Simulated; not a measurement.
Starting geometry of a relaxation of a model of amorphous Si₂₄O₄₉Ca, as a machine-learned potential (CHGNet) left it. It is a model cell: composition and starting density were chosen by hand, and all elements were melted together.

```yaml
crystal:
  lattice:
    - [10.37421, 0.00000, 0.00000]
    - [0.00000, 10.37421, 0.00000]
    - [0.00000, 0.00000, 10.37421]
  atoms:
    - { symbol: Si, position: [0.61071, 0.22493, 0.41479] }
    - { symbol: Si, position: [0.73420, 0.95890, 0.43024] }
    - { symbol: Si, position: [0.46307, 0.73319, 0.05876] }
    - { symbol: Si, position: [0.10964, 0.04252, 0.14187] }
    - { symbol: Si, position: [0.09473, 0.42118, 0.85769] }
    - { symbol: Si, position: [0.61317, 0.34686, 0.67834] }
    - { symbol: Si, position: [0.11078, 0.30788, 0.58339] }
    - { symbol: Si, position: [0.50828, 0.58881, 0.52319] }
    - { symbol: Si, position: [0.01782, 0.05310, 0.43406] }
    - { symbol: Si, position: [0.26544, 0.30657, 0.08645] }
    - { symbol: Si, position: [0.55514, 0.73060, 0.77834] }
    - { symbol: Si, position: [0.34384, 0.37632, 0.38427] }
    - { symbol: Si, position: [0.84220, 0.07824, 0.02218] }
    - { symbol: Si, position: [0.09219, 0.71391, 0.74162] }
    - { symbol: Si, position: [0.99292, 0.57036, 0.51357] }
    - { symbol: Si, position: [0.94307, 0.57019, 0.22258] }
    - { symbol: Si, position: [0.43251, 0.20660, 0.87901] }
    - { symbol: Si, position: [0.58605, 0.96557, 0.94645] }
    - { symbol: Si, position: [0.81508, 0.75444, 0.65082] }
    - { symbol: Si, position: [0.78550, 0.31790, 0.17659] }
    - { symbol: Si, position: [0.18073, 0.74542, 0.17159] }
    - { symbol: Si, position: [0.18170, 0.80607, 0.46875] }
    - { symbol: Si, position: [0.66910, 0.70698, 0.28396] }
    - { symbol: Si, position: [0.80788, 0.32994, 0.90226] }
    - { symbol: O, position: [0.00335, 0.42375, 0.56316] }
    - { symbol: O, position: [0.94645, 0.77892, 0.73538] }
    - { symbol: O, position: [0.61862, 0.06607, 0.40921] }
    - { symbol: O, position: [0.31475, 0.69681, 0.10014] }
    - { symbol: O, position: [0.30966, 0.86523, 0.52083] }
    - { symbol: O, position: [0.19566, 0.73941, 0.32815] }
    - { symbol: O, position: [0.83583, 0.17428, 0.89763] }
    - { symbol: O, position: [0.75333, 0.87561, 0.56721] }
    - { symbol: O, position: [0.28939, 0.37026, 0.23348] }
    - { symbol: O, position: [0.06070, 0.90824, 0.47978] }
    - { symbol: O, position: [0.60639, 0.65327, 0.41862] }
    - { symbol: O, position: [0.73713, 0.96082, 0.99666] }
    - { symbol: O, position: [0.85740, 0.63578, 0.55429] }
    - { symbol: O, position: [0.49169, 0.29977, 0.76376] }
    - { symbol: O, position: [0.94566, 0.40209, 0.89978] }
    - { symbol: O, position: [0.07713, 0.08043, 0.29194] }
    - { symbol: O, position: [0.46187, 0.27239, 0.39572] }
    - { symbol: O, position: [0.55510, 0.11577, 0.92926] }
    - { symbol: O, position: [0.47410, 0.69213, 0.64537] }
    - { symbol: O, position: [0.70911, 0.85634, 0.31375] }
    - { symbol: O, position: [0.10088, 0.56991, 0.80331] }
    - { symbol: O, position: [0.70672, 0.70019, 0.75123] }
    - { symbol: O, position: [0.23194, 0.33547, 0.48757] }
    - { symbol: O, position: [0.05133, 0.65295, 0.13604] }
    - { symbol: O, position: [0.20077, 0.16274, 0.09845] }
    - { symbol: O, position: [0.65972, 0.25057, 0.56260] }
    - { symbol: O, position: [0.01187, 0.56861, 0.36236] }
    - { symbol: O, position: [0.32183, 0.11801, 0.82396] }
    - { symbol: O, position: [0.11230, 0.67565, 0.56874] }
    - { symbol: O, position: [0.73323, 0.37402, 0.77401] }
    - { symbol: O, position: [0.49889, 0.67054, 0.91447] }
    - { symbol: O, position: [0.13892, 0.32328, 0.73870] }
    - { symbol: O, position: [0.80204, 0.63878, 0.23377] }
    - { symbol: O, position: [0.17743, 0.39813, 0.99018] }
    - { symbol: O, position: [0.19920, 0.80912, 0.78551] }
    - { symbol: O, position: [0.55287, 0.89030, 0.80488] }
    - { symbol: O, position: [0.39201, 0.52081, 0.43705] }
    - { symbol: O, position: [0.40167, 0.29322, 0.00962] }
    - { symbol: O, position: [0.69467, 0.30917, 0.30666] }
    - { symbol: O, position: [0.91060, 0.41636, 0.19463] }
    - { symbol: O, position: [0.98663, 0.02339, 0.04474] }
    - { symbol: O, position: [0.17199, 0.89806, 0.13451] }
    - { symbol: O, position: [0.86269, 0.04702, 0.41890] }
    - { symbol: O, position: [0.05414, 0.16642, 0.53947] }
    - { symbol: O, position: [0.72715, 0.36635, 0.03566] }
    - { symbol: O, position: [0.56336, 0.68415, 0.16966] }
    - { symbol: O, position: [0.81795, 0.16538, 0.15211] }
    - { symbol: O, position: [0.49022, 0.88940, 0.04681] }
    - { symbol: O, position: [0.58163, 0.47837, 0.60248] }
    - { symbol: Ca, position: [0.33728, 0.94585, 0.71290] }
```

The numbers are results of PBE, scalar-relativistic without spin-orbit coupling (plane waves to 420 eV, PAW), not measurements. Sampling: the zone centre alone; Fermi-Dirac width 0.02 eV; no spin polarisation. The cell may change its volume and shape.

Bonds are counted up to Si-Si 2.60 Å, Si-O 1.98 Å, Si-Ca 3.16 Å, O-O 1.58 Å, O-Ca 2.90 Å, Ca-Ca 3.87 Å. Two cations that share two anions don't count as bonded, nor two that share one unless they lie closer than Si-Si 2.38 Å, Si-Ca 3.07 Å, Ca-Ca 3.77 Å.

Task: What does the relaxation do?

Result: The energy falls by 18 meV/atom in 17 steps, and the largest force component goes from 0.32 to 0.019 eV/Å. Self-consistency was reached. The volume changes by -5.2 %, to 1058.8 Å³ (the energy change holds a step of up to some meV/atom where a fresh plane-wave basis is taken at the new cell). Stress components of up to 0.0 GPa stay. Mean coordination at one set of cut-offs (metal atoms count anions alone where O, N, F or Cl are present): Si 4.00 to 4.00, O 2.04 to 2.04, Ca 4.00 to 4.00.

Task: How do the atoms move (Å, apart from the cell's own change and a common shift)?

Result: 
```json
[
 {"atom": "O51", "dx": "-0.57", "dy": "0.58", "dz": "0.05"},
 {"atom": "O38", "dx": "0.23", "dy": "0.53", "dz": "0.29"},
 {"atom": "O57", "dx": "-0.09", "dy": "-0.05", "dz": "-0.60"},
 {"atom": "O37", "dx": "0.06", "dy": "-0.30", "dz": "0.48"},
 {"atom": "O52", "dx": "0.08", "dy": "0.47", "dz": "-0.29"},
 {"atom": "O25", "dx": "0.25", "dy": "0.02", "dz": "-0.38"},
 {"atom": "O35", "dx": "0.27", "dy": "-0.14", "dz": "-0.28"},
 {"atom": "O73", "dx": "0.38", "dy": "-0.01", "dz": "-0.17"},
 {"atom": "O50", "dx": "-0.25", "dy": "-0.23", "dz": "0.24"},
 {"atom": "O47", "dx": "0.24", "dy": "-0.06", "dz": "0.29"},
 {"atom": "O61", "dx": "0.28", "dy": "-0.21", "dz": "-0.16"},
 {"atom": "O39", "dx": "0.04", "dy": "0.09", "dz": "0.37"},
 {"atom": "Si8", "dx": "0.29", "dy": "-0.11", "dz": "-0.22"},
 {"atom": "O41", "dx": "-0.06", "dy": "-0.36", "dz": "0.01"},
 {"atom": "Si23", "dx": "0.09", "dy": "-0.01", "dz": "-0.35"},
 {"atom": "O43", "dx": "0.21", "dy": "-0.04", "dz": "-0.28"},
 {"atom": "O44", "dx": "0.26", "dy": "-0.03", "dz": "-0.21"},
 {"atom": "O59", "dx": "-0.05", "dy": "0.26", "dz": "0.20"},
 {"atom": "O55", "dx": "-0.25", "dy": "0.04", "dz": "-0.22"},
 {"atom": "Si1", "dx": "-0.10", "dy": "-0.27", "dz": "0.13"},
 {"atom": "O64", "dx": "-0.08", "dy": "-0.05", "dz": "0.30"},
 {"atom": "O49", "dx": "-0.11", "dy": "-0.10", "dz": "-0.27"},
 {"atom": "O27", "dx": "0.02", "dy": "-0.28", "dz": "0.09"},
 {"atom": "O33", "dx": "-0.12", "dy": "-0.23", "dz": "0.14"},
 {"atom": "O54", "dx": "0.29", "dy": "0.04", "dz": "-0.04"},
 {"atom": "Si17", "dx": "0.09", "dy": "0.27", "dz": "-0.01"},
 {"atom": "O56", "dx": "-0.23", "dy": "0.14", "dz": "0.10"},
 {"atom": "O72", "dx": "-0.20", "dy": "0.13", "dz": "-0.15"},
 {"atom": "Si12", "dx": "0.10", "dy": "-0.25", "dz": "0.08"},
 {"atom": "O65", "dx": "-0.15", "dy": "-0.23", "dz": "-0.05"},
 {"atom": "Si14", "dx": "-0.05", "dy": "0.20", "dz": "0.17"},
 {"atom": "O26", "dx": "-0.01", "dy": "0.16", "dz": "0.21"},
 {"atom": "O45", "dx": "-0.06", "dy": "0.17", "dz": "0.19"},
 {"atom": "O32", "dx": "0.10", "dy": "-0.24", "dz": "-0.02"},
 {"atom": "O70", "dx": "-0.08", "dy": "0.11", "dz": "-0.21"},
 {"atom": "O63", "dx": "-0.08", "dy": "-0.18", "dz": "0.15"},
 {"atom": "Si5", "dx": "-0.04", "dy": "0.14", "dz": "0.19"},
 {"atom": "O60", "dx": "-0.05", "dy": "0.10", "dz": "-0.22"},
 {"atom": "O46", "dx": "-0.04", "dy": "0.05", "dz": "0.23"},
 {"atom": "Si19", "dx": "0.04", "dy": "-0.09", "dz": "0.21"},
 {"atom": "Si3", "dx": "-0.16", "dy": "0.06", "dz": "-0.15"},
 {"atom": "Ca74", "dx": "-0.02", "dy": "0.22", "dz": "0.03"},
 {"atom": "Si6", "dx": "0.17", "dy": "0.10", "dz": "0.08"},
 {"atom": "Si20", "dx": "-0.03", "dy": "-0.13", "dz": "0.16"},
 {"atom": "O42", "dx": "-0.01", "dy": "0.15", "dz": "-0.13"},
 {"atom": "Si18", "dx": "-0.10", "dy": "0.11", "dz": "-0.13"},
 {"atom": "O30", "dx": "0.02", "dy": "-0.19", "dz": "0.04"},
 {"atom": "O29", "dx": "-0.08", "dy": "0.17", "dz": "-0.02"},
 {"atom": "O36", "dx": "-0.17", "dy": "-0.01", "dz": "-0.07"},
 {"atom": "Si16", "dx": "-0.16", "dy": "0.04", "dz": "-0.08"},
 {"atom": "O58", "dx": "0.10", "dy": "0.10", "dz": "0.11"},
 {"atom": "O62", "dx": "0.02", "dy": "0.03", "dz": "0.17"},
 {"atom": "O48", "dx": "-0.01", "dy": "-0.16", "dz": "-0.07"},
 {"atom": "O53", "dx": "-0.07", "dy": "0.11", "dz": "0.11"},
 {"atom": "O71", "dx": "0.04", "dy": "-0.13", "dz": "0.10"},
 {"atom": "Si4", "dx": "-0.11", "dy": "-0.09", "dz": "-0.09"},
 {"atom": "O69", "dx": "0.00", "dy": "-0.14", "dz": "0.09"},
 {"atom": "Si2", "dx": "0.09", "dy": "-0.13", "dz": "0.00"},
 {"atom": "Si11", "dx": "-0.01", "dy": "0.05", "dz": "-0.14"},
 {"atom": "O34", "dx": "-0.04", "dy": "-0.04", "dz": "-0.14"},
 {"atom": "O40", "dx": "-0.08", "dy": "0.10", "dz": "-0.08"},
 {"atom": "Si24", "dx": "0.09", "dy": "-0.01", "dz": "0.09"},
 {"atom": "O28", "dx": "-0.09", "dy": "-0.03", "dz": "-0.08"},
 {"atom": "O67", "dx": "0.00", "dy": "0.04", "dz": "0.12"},
 {"atom": "O66", "dx": "-0.09", "dy": "-0.07", "dz": "0.03"},
 {"atom": "O68", "dx": "0.08", "dy": "-0.03", "dz": "0.07"},
 {"atom": "Si21", "dx": "-0.03", "dy": "-0.10", "dz": "-0.03"},
 {"atom": "Si13", "dx": "-0.03", "dy": "-0.10", "dz": "-0.01"},
 {"atom": "Si15", "dx": "-0.06", "dy": "0.06", "dz": "0.04"},
 {"atom": "O31", "dx": "0.08", "dy": "-0.03", "dz": "-0.02"},
 {"atom": "Si7", "dx": "0.07", "dy": "0.05", "dz": "0.03"},
 {"atom": "Si10", "dx": "-0.03", "dy": "-0.07", "dz": "0.01"},
 {"atom": "Si22", "dx": "-0.04", "dy": "0.04", "dz": "0.00"},
 {"atom": "Si9", "dx": "-0.02", "dy": "0.00", "dz": "-0.01"}
]
```
